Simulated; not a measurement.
Cubic perovskite CsCdCl3 was calculated with HSE06 (plane waves, PAW).

Numerical settings: plane-wave cutoff 460 eV, 6×6×6 k mesh, Fermi–Dirac smearing 0.01 eV, scalar-relativistic PAW data made under PBE.

Properties against volume:

```tsv
V (Å³/atom)	P (GPa)	direct gap at Γ (eV)	smallest gap on the k mesh (eV)
28.030	1.90	3.889	3.211
28.768	0.88	3.768	3.158
29.590	-0.08	3.637	3.097
30.243	-0.75	3.538	3.048
30.981	-1.40	3.429	2.992
```

The fundamental gap (3.10 eV at the equilibrium volume, on the SCF mesh) lies elsewhere than Γ–Γ.

Note: the ideal cubic structure was held at every volume, so the cell can be a saddle point above a distorted one. CsCdCl3 normally crystallizes as a hexagonal perovskite with partly face-sharing octahedra, so these gaps are those of a model cubic phase.

Spin–orbit coupling is not included.
